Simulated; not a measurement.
Reference: BaTiO$_{3}$ (Pm-3m), PBEsol with spin-orbit coupling, rigid bands (plane waves, PAW); axes and stresses refer to this cell.

```
BaTiO3
1.0
    3.96987     0.00000     0.00000
    0.00000     3.96987     0.00000
    0.00000     0.00000     3.96987
Ba Ti O
1 1 3
Cartesian
  1.98493   1.98493   1.98493
  0.00000   0.00000   0.00000
  1.98493   0.00000   0.00000
  0.00000   1.98493   0.00000
  0.00000   0.00000   1.98493
```

The band gap is 1.80 eV. The hole conductivity mass is 1.87 mₑ. The Seebeck coefficient, p-type 1e19 cm⁻³ is 549 μV/K.

```csv
Change,band gap,hole conductivity mass,"Seebeck coefficient, p-type 1e19 cm⁻³"
hydrostatic pressure -2 GPa,1.78 eV,(withheld),(withheld)
hydrostatic pressure 5 GPa,1.85 eV,1.69 mₑ,(withheld)
uniaxial stress along [110] of -2 GPa (compression positive),1.78 eV,(withheld),546 μV/K
```

Question: Complete the blanks.

Answer: 
- hydrostatic pressure -2 GPa, hole conductivity mass: 1.91 mₑ
- hydrostatic pressure -2 GPa, Seebeck coefficient, p-type 1e19 cm⁻³: 548 μV/K
- hydrostatic pressure 5 GPa, Seebeck coefficient, p-type 1e19 cm⁻³: 542 μV/K
- uniaxial stress along [110] of -2 GPa (compression positive), hole conductivity mass: 1.89 mₑ

Masses are for dilute carriers at 300 K, harmonic means over directions unless an axis is named. Seebeck coefficients are for the stated density at 300 K, with one relaxation time for all states and whether or not that doping can be reached. Stresses and pressures are the targets of the relaxation.  The structure type is held under load, also where the real crystal would transform.

BaTiO3 (Pm-3m) is not the form stable at room temperature and pressure; it is a metastable, high-pressure, high- or low-temperature or hypothetical form.
